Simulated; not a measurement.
**Sn: element substitutions**

Start from Sn (space group I4_1/amd, No. 141; a = 5.833 Å, c = 3.158 Å).

Each row replaces one element on all its sites; cell and atoms are relaxed.

The values are results of PBEsol (PAW; 420 eV plane waves; no spin-orbit coupling), not measurements.

### Question
Only one of these has a band gap. Which?
A) Sn → Cd
B) Sn → V
C) Sn → C

### Answer
C, Sn → C. Computed: Sn → Cd: zero; Sn → V: zero; Sn → C: 4.03 eV

Stability against distortions was not tested. As relaxed here, Cd and V are hypothetical phases, not in the database extracts checked. Starting moments died away, wholly or in part, for Sn → V; another magnetic solution may exist. The final runs are not spin-polarised. C left the parent's structure type on relaxing and became diamond (Fd-3m), so the gap is diamond's, not that of carbon in the structure of Sn above.
